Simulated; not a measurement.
NH3 on the 1x1 (100) surface of rock-salt MgO (cut with top plane Mg + O), one in a 2x2 cell, energies for each (36.2 Å²). Energies are against NH3(g), without zero-point or thermal terms; each row is named by its start. No converged result for: 2 more starts.

Host crystal: rock-salt MgO, with a band gap (PBE, scalar-relativistic without spin-orbit coupling).

These are PBE (plane waves to 420 eV, PAW) values and carry that method's errors.

Set-up: 36 atoms, 6.4 Å thick at the start under the adsorbate (thin: gaps and levels are the slab's own); mesh 3x3x1; 0.01 eV smearing; dipole correction on; 16 atoms held, the rest relaxed; each run with such symmetry as its start has; no spin, no spin-orbit, no U, no dispersion correction.

A negative adsorption energy means that the adsorbate is more stable on the surface than in its reference. Starts that drift may end in the same place. Heights count from the host atoms within 0.3 Å of the top one.

| starting site | E_ads (eV) | height (Å) | nearest host atom (Å) | bonded to | change of the vacuum step (eV) | lateral drift (Å) |
|---|---|---|---|---|---|---|
| top O | -0.11 | 3.11 | O 3.13 | none within bonding distance | 0.05 | 0.6 |
| top Mg | -0.38 | 2.36 | Mg 2.28 | Mg | -1.54 | 0.2 |
